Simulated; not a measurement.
Relaxation of the outer planes of the (11-22) surface of MoP in its 1x1 cell (cut with top plane Mo + P, bottom plane Mo + P), outermost plane spacing 1.14 Å in the ideal cut.

Level of theory: PBE (plane waves to 420 eV, PAW).

Model: 20-atom slab, Mo10P10, 10.2 Å thick at the start (thin: gaps and levels are the slab's own), 8x7x1 mesh, Fermi-Dirac 0.1 eV, dipole correction, all atoms relaxed; held to the start's symmetry, so lower structures may exist; no spin, no spin-orbit, no U.

```
plane   atoms  bulk spacing to the next (Å)  relaxed spacing (Å)  change (%)        rumpling (Å)
-----  ------  ----------------------------  -------------------  ----------  ------------------
1      Mo + P                         1.137                0.984       -13.5  0.22 (P outermost)
2      Mo + P                         1.137                1.224         7.6  0.28 (P outermost)
```
